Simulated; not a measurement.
Base system: PtSe2 in the CdI2 type structure (space group P-3m1, No. 164; layered).

```xyz
3
Lattice="3.7724 0.0000 0.0000 -1.8862 3.2670 0.0000 0.0000 0.0000 4.8183" Properties=species:S:1:pos:R:3 pbc="T T T"
Pt     0.0000     0.0000     0.0000
Se     1.8862     1.0890     1.2796
Se     0.0000     2.1780     3.5388
```

The values are results of PBE-D3(BJ) (plane waves to 420 eV, PAW, no spin-orbit coupling), not measurements.

Before the change:

The density comes out as 9.87 g/cm³, the band gap is zero and the shortest interatomic distance is 2.526 Å.

Perturbation: the layers are restacked (two layers a cell, second turned by 180° and not shifted, start P6_3/mmc; a/√3 is a third of the long diagonal of a hexagonal layer's cell, and shifts in brackets are in units of the in-plane vectors) and relaxed.

Starting cell:

```yaml
crystal:
  lattice:
    - [-1.88619, -3.26698, 0.00000]
    - [-1.88619, 3.26698, 0.00000]
    - [0.00000, 0.00000, -9.63668]
  atoms:
    - { symbol: Se, position: [0.33333, 0.66667, 0.00000] }
    - { symbol: Pt, position: [0.00000, 0.00000, 0.86722] }
    - { symbol: Se, position: [0.66667, 0.33333, 0.73444] }
    - { symbol: Se, position: [0.66667, 0.33333, 0.50000] }
    - { symbol: Pt, position: [0.00000, 0.00000, 0.36722] }
    - { symbol: Se, position: [0.33333, 0.66667, 0.23444] }
```

Task: Predict the new gap character.

Result: The gap character (in this cell's own zone, which can be folded) is indirect, K–Γ (73 % along) → Γ–M (50 % along).

Task: Estimate the effect on the density.

Result: The density shrinks by 1.94 g/cm³ to 7.93 g/cm³.

Task: What happens to the band gap?

Result: The band gap becomes 0.43 eV (base: zero).

Task: What does the calculation give for the shortest interatomic distance after the change?

Result: The shortest interatomic distance falls by 0.010 Å (2.526 Å → 2.516 Å).

With Pt present, leaving out spin-orbit coupling can change the band edges. No phonon test of stability was made. All final runs are without spin polarisation. Bulk PtSe2 in the CdI2 type structure is a semimetal in experiment too, while the size of the restacked cell's small gap depends on the functional. k-point labels follow each cell's own Brillouin zone.

The program is a first-principles code.
